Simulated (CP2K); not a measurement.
# A self-consistent single point of Sc (P6_3/mmc, 4 atoms in the cell) with CP2K

Method of the run: PBE, GPW, DZVP-MOLOPT-SR-GTH basis, GTH-PBE potentials (GTH_POTENTIALS) run with CP2K.

This input was run:

```
&GLOBAL
  PROJECT sc
  RUN_TYPE ENERGY_FORCE
  PRINT_LEVEL LOW
&END GLOBAL
&FORCE_EVAL
  METHOD Quickstep
  STRESS_TENSOR ANALYTICAL
  &DFT
    BASIS_SET_FILE_NAME BASIS_MOLOPT
    POTENTIAL_FILE_NAME GTH_POTENTIALS
    &QS
      METHOD GPW
      EPS_DEFAULT 1E-11
    &END QS
    &MGRID
      CUTOFF 600
      REL_CUTOFF 50
      NGRIDS 5
    &END MGRID
    &SCF
      SCF_GUESS ATOMIC
      EPS_SCF 1E-6
      MAX_SCF 100
      ADDED_MOS 8
      &DIAGONALIZATION
        ALGORITHM STANDARD
      &END DIAGONALIZATION
      &MIXING
        METHOD BROYDEN_MIXING
        ALPHA 0.2
        NBUFFER 10
      &END MIXING
      &SMEAR ON
        METHOD FERMI_DIRAC
        ELECTRONIC_TEMPERATURE [K] 1160.45
      &END SMEAR
    &END SCF
    &KPOINTS
      SCHEME MONKHORST-PACK 8 8 3
      GAMMA_CENTERED T
    &END KPOINTS
    &XC
      &XC_FUNCTIONAL PBE
      &END XC_FUNCTIONAL
    &END XC
    &PRINT
      &MO
        EIGENVALUES T
        OCCUPATION_NUMBERS T
        NDIGITS 8
        FILENAME mo
        &EACH
          QS_SCF 0
        &END EACH
        ADD_LAST NUMERIC
      &END MO
      &MULLIKEN OFF
      &END MULLIKEN
    &END PRINT
  &END DFT
  &SUBSYS
    &CELL
      A 3.22197500 0.00000000 0.00000000
      B -1.61098700 2.79031100 0.00000000
      C 0.00000000 0.00000000 10.36672300
      PERIODIC XYZ
    &END CELL
    &COORD
      SCALED
      Sc       0.00000000     0.00000000     0.00000000
      Sc       0.00000000     0.00000000     0.50000000
      Sc       0.33333300     0.66666700     0.25000000
      Sc       0.66666700     0.33333300     0.75000000
    &END COORD
    &KIND Sc
      BASIS_SET DZVP-MOLOPT-SR-GTH
      POTENTIAL GTH-PBE-q11
    &END KIND
  &END SUBSYS
  &PRINT
    &FORCES ON
    &END FORCES
    &STRESS_TENSOR ON
    &END STRESS_TENSOR
  &END PRINT
&END FORCE_EVAL
```

Output, abridged:

```
 GLOBAL| Method name                                                        CP2K
 GLOBAL| Project name                                                         sc
 GLOBAL| Run type                                                   ENERGY_FORCE

 TOTAL NUMBERS AND MAXIMUM NUMBERS

  Total number of            - Atomic kinds:                                   1
                             - Atoms:                                          4
                             - Shell sets:                                     4
                             - Shells:                                        32
                             - Primitive Cartesian functions:                 24
                             - Cartesian basis functions:                    124
                             - Spherical basis functions:                    104

  Maximum angular momentum of- Orbital basis functions:                        3
                             - Local part of the GTH pseudopotential:          2
                             - Non-local part of the GTH pseudopotential:      3

 SCF PARAMETERS         Density guess:                                    ATOMIC
                        max_scf:                                             100
                        max_diis:                                              4
                        eps_scf:                                        1.00E-06
                        eps_diis:                                       1.00E-01
                        eps_eigval:                                     1.00E-05
                        level_shift [a.u.]:                             0.000000
                        added MOs                                         8    0
                        Mixing method:                            BROYDEN_MIXING
                                                charge density mixing in g-space
                        Smear method:                                FERMI_DIRAC
                        Electronic temperature [K]:                       1160.5
                        Electronic temperature [a.u.]:                  3.67E-03
                        Accuracy threshold:                             1.00E-10
                        No outer SCF

 Extrapolation method: initial_guess

 Number of electrons:                                                         44
 Number of occupied orbitals:                                                 22
 Number of molecular orbitals:                                                30

 Number of orbital functions:                                                104
 Number of independent orbital functions:                                    104

 SCF WAVEFUNCTION OPTIMIZATION

  Step     Update method      Time    Convergence         Total energy    Change
     1 NoMix/Diag. 0.20E+00      -     1.69358519      -187.9182495037 -1.88E+02
     2 Broy./Diag. 0.20E+00      -     0.00564641      -187.4498219418  4.68E-01
     3 Broy./Diag. 0.20E+00      -     0.01207115      -186.9369781358  5.13E-01
     4 Broy./Diag. 0.20E+00      -     0.00221469      -186.5782963264  3.59E-01
     5 Broy./Diag. 0.20E+00      -     0.00289304      -186.6547084522 -7.64E-02
     6 Broy./Diag. 0.20E+00      -     0.00027771      -186.6816827278 -2.70E-02
     7 Broy./Diag. 0.20E+00      -     0.00006201      -186.6805500803  1.13E-03
     8 Broy./Diag. 0.20E+00      -     0.00003849      -186.6807610841 -2.11E-04
     9 Broy./Diag. 0.20E+00      -     0.00001850      -186.6806363158  1.25E-04
    10 Broy./Diag. 0.20E+00      -     0.00001763      -186.6806898838 -5.36E-05
    11 Broy./Diag. 0.20E+00      -     0.00000533      -186.6807175355 -2.77E-05
    12 Broy./Diag. 0.20E+00      -     0.00000127      -186.6807199365 -2.40E-06
    13 Broy./Diag. 0.20E+00      -     0.00000077      -186.6807168994  3.04E-06

  *** SCF run converged in    13 steps ***

  Electronic density on regular grids:        -43.9999999999        0.0000000001
  Core density on regular grids:               43.9999999998       -0.0000000002
  Total charge density on r-space grids:       -0.0000000001
  Total charge density g-space grids:          -0.0000000001

  Overlap energy of the core charge distribution:               0.00000000000000
  Self energy of the core charge distribution:               -354.63345251573259
  Core Hamiltonian energy:                                     86.90105418499773
  Hartree energy:                                             105.71634737477974
  Exchange-correlation energy:                                -24.65606987316587
  Electronic entropic energy:                                  -0.00859607081375
  Fermi energy:                                                 0.30241810201576

  Total energy:                                              -186.68071689939575
  Total energy (extrapolated to T->0):                       -186.67641886398889

 ENERGY| Total FORCE_EVAL ( QS ) energy [hartree]           -186.680714257189038

 FORCES| Atomic forces [hartree/bohr]
 FORCES|   Atom     x               y               z               |f|
 FORCES|      1  1.50699941E-14 -4.20510641E-10  1.98320885E-09   2.02730031E-09
 FORCES|      2  1.42527069E-14 -1.71133436E-10 -1.82149938E-09   1.82952088E-09
 FORCES|      3  5.26946311E-08 -1.48172017E-08  3.25810682E-08   6.37008604E-08
 FORCES|      4 -5.26947051E-08  1.54088365E-08 -3.27427171E-08   6.39237805E-08
 FORCES| Sum    -4.46922222E-14 -9.27880514E-15  6.06142860E-14
 FORCES| Total atomic force                                       7.58787363E-14

 STRESS| Analytical stress tensor [bar]
 STRESS|                        x                   y                   z
 STRESS|      x        3.81757112447E+04  -4.76878123665E-01   7.51352580780E-07
 STRESS|      y       -4.76878123665E-01   3.81754984874E+04   3.06138106232E-05
 STRESS|      z        7.51352580780E-07   3.06138106232E-05   3.25437242342E+04
 STRESS| 1/3 Trace                                             3.62983113221E+04
```

The run converged in 13 iterations.

The starting cell was generated: these elements placed on a structure prototype, without a prior relaxation; it need not be a known phase or ordering of this composition. Its lattice was rescaled by a random factor within 2.5 % of one. Values carry the incompleteness of an atom-centred basis. With a pressure of about 4 GPa the cell is away from its equilibrium volume at this level.

Cost on one core of a shared machine: roughly 3 min.
